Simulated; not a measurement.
Consider a 32-atom cell of (Ge,Sn) started in the diamond structure, site fractions Ge 0.625, Sn 0.375, short-range order -0.40 among the nearest mixed sites of the first mixed sublattice (0 is random, a negative value favours unlike neighbours), space group P1 at the end. Its start:

```
CELL_PARAMETERS angstrom
     -6.10535     6.09970     6.09988
      6.10514    -6.10401     6.10398
      6.10241     6.10107    -6.10419
ATOMIC_POSITIONS crystal
  Ge 0.98803 0.25093 0.74693
  Ge 0.99698 0.51100 0.49008
  Ge 0.00208 0.74122 0.25010
  Ge 0.25797 0.00394 0.74800
  Sn 0.00497 0.99996 0.01544
  Ge 0.26020 0.26182 0.50329
  Ge 0.23703 0.49780 0.25972
  Ge 0.49908 0.74429 0.74864
  Ge 0.24468 0.75860 0.01039
  Ge 0.50450 0.00014 0.49803
  Sn 0.50002 0.25251 0.25594
  Sn 0.75707 0.50413 0.74694
  Sn 0.50345 0.49950 0.99489
  Ge 0.74768 0.73741 0.48579
  Sn 0.73762 0.98373 0.24555
  Sn 0.75822 0.25263 0.99993
  Sn 0.24189 0.50375 0.00957
  Sn 0.25015 0.74883 0.75619
  Sn 0.25112 0.00263 0.49122
  Ge 0.49913 0.24279 0.99830
  Ge 0.25342 0.26512 0.26191
  Ge 0.50195 0.50306 0.74137
  Sn 0.50287 0.74752 0.49790
  Ge 0.73740 0.98818 0.99008
  Ge 0.48878 0.99471 0.25123
  Ge 0.74129 0.24362 0.73866
  Ge 0.75930 0.50575 0.49718
  Ge 0.00182 0.74480 0.01409
  Ge 0.76698 0.74254 0.25435
  Sn 0.99652 0.99568 0.74279
  Sn 0.00578 0.26385 0.50114
  Ge 0.00201 0.50754 0.25435
```

The mixing enthalpy is taken against the end members in the diamond type, relaxed in the same cell and mesh.

These are PBE (plane waves to 420 eV, PAW) values and carry that method's errors. Spin–orbit coupling is left out. Its k-point mesh 3×3×3, Fermi–Dirac width 0.01 eV.

```json
[
 {"end member": "Ge", "weight": "0.625", "volume per atom (Å³)": "23.89", "PBE gap (eV)": "0.00"},
 {"end member": "Sn", "weight": "0.375", "volume per atom (Å³)": "36.76", "PBE gap (eV)": "0.00"}
]
```

### Question
Predict the alloy's volume, bond lengths, mixing enthalpy and gap.

### Answer
- volume per atom: 28.40 Å³
- Ge–Sn bonds (within 1.22 times the sum of covalent radii): 2.690 Å on average, from 2.657 to 2.735 (42)
- Ge–Ge bonds (within 1.22 times the sum of covalent radii): 2.511 Å on average, from 2.475 to 2.542 (19)
- Sn–Sn bonds (within 1.22 times the sum of covalent radii): 2.851 Å on average, from 2.841 to 2.857 (3)
- mixing enthalpy per site of the mixed sublattice: 30 meV
- departure of the mean lattice parameter from Vegard's line: under 0.15 %, inside the noise of the relaxations
- PBE gap over the mesh and listed points off it: closed or nearly so
